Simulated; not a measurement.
## What x(Hg) = 0.5, 10 atoms, Amm2 does to PbTiO3

Take PbTiO3 (space group P4mm, No. 99; a = 3.860 Å, c = 4.260 Å) as the base.

The other end (x = 1) is TiHgO3 (space group P4mm, No. 99; a hypothetical phase, not in the database extracts checked): 11.91 Å³/atom, gap zero; this end may not be an ambient phase.

One thing is altered: a fraction x = 0.5 of the Pb sites is given to Hg, ordered in a cell of 10 atoms (starting symmetry Amm2) and fully relaxed.

Computed with PBEsol (PAW, scalar-relativistic without spin-orbit coupling). Γ-centred 9×6×6 mesh, Fermi–Dirac width 0.05 eV, for the changed cell.

```json
[
 {"quantity": "density", "base": "7.93 g/cm³", "changed": "8.00 g/cm³", "shift": "+0.07 g/cm³"},
 {"quantity": "shortest interatomic distance", "base": "3.329 bohr", "changed": "3.382 bohr", "shift": "+0.0536 bohr"},
 {"quantity": "band gap", "base": "1.70 eV", "changed": "1.66 eV", "shift": "-0.04 eV"},
 {"quantity": "gap character (in this cell's own zone, which can be folded)", "base": "–", "changed": "indirect, Y → k = (0, 0.167, -0.167) in the run's primitive reciprocal basis", "shift": "–"},
 {"quantity": "mixing energy (to 0.01 eV only: unlike meshes or grids) (against an end that may be hypothetical)", "base": "–", "changed": "-0.04 eV/atom", "shift": "–"},
 {"quantity": "deviation of the volume from the linear (Vegard-type) interpolation", "base": "–", "changed": "+1.2 %", "shift": "–"}
]
```

Final structure:

```
CELL_PARAMETERS angstrom
      3.75072     0.00000     0.00000
      0.00000     3.74808     4.42782
      0.00000    -3.74808     4.42782
ATOMIC_POSITIONS crystal
  Ti 0.50000 0.50955 0.01667
  Ti 0.50000 0.01667 0.50955
  Hg 0.00000 0.99284 0.99284
  Pb 0.00000 0.50498 0.50498
  O  0.50000 0.26183 0.86916
  O  0.50000 0.86916 0.26183
  O  0.50000 0.75575 0.75575
  O  0.50000 0.34071 0.34071
  O  0.00000 0.57336 0.06916
  O  0.00000 0.06916 0.57336
```

Cost of the whole job for the changed cell (relaxation, final SCF and bands): roughly 8 core-minutes.

These are small ordered cells, not random alloys; other orderings at the same x differ. With Hg and Pb present, leaving out spin-orbit coupling can change the band edges. No phonon test of stability was made. No Hubbard U is applied, and correlation can decide whether such a compound is a metal. All final runs are without spin polarisation. The zero or small gap of TiHgO3 can change with the level of theory. k-point labels follow each cell's own Brillouin zone.
